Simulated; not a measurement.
Worked energetics: Si(100) with buckled dimers

Si(100) with buckled dimers, 5 layers, surface cell 7.7 x 15.3 Å, 2x1x1 k points. Level of theory: PBE-D3(BJ) (plane waves to 420 eV, PAW). The slab states were run without spin polarisation. Static barriers from climbing-image NEB or a saddle search; ends from one prepared geometry each; cell and mesh not converged. The saddle order is not shown.

Elementary step: the adsorbed fragment of H2O loses a further H to the second nearest free site, starting from the product of an earlier step (H2O dissociates at its O-H bond, O on Si and H on Si (intradimer)).

Total energies of the cell in eV (only differences have meaning):

```json
[
 {"state": "start", "energy (eV)": "-26286.189"},
 {"state": "top of the barrier", "energy (eV)": "-26284.583"},
 {"state": "end", "energy (eV)": "-26285.147"}
]
```

Work out the barrier, the reaction energy, the back barrier, the rate at 373 K and the temperature at which it reaches one per second, for an assumed prefactor of 1e13 per second.

Barrier = -26284.583 - (-26286.189) = 1.61 eV. Reaction energy = -26285.147 - (-26286.189) = +1.04 eV. Back barrier = -26284.583 - (-26285.147) = 0.56 eV.
With an assumed prefactor of 1e13 per second, the rate at 373 K (kT = 0.0321 eV) is 1e13 x exp(-1.61 / 0.0321) = about 10^-8.8 per second, and it reaches one per second at T = 1.61 / (8.617e-5 x ln 1e13) = about 620 K. A hydrogen atom moves in this step, so zero-point energy and tunnelling, left out here, usually make it faster, above all at low temperature.
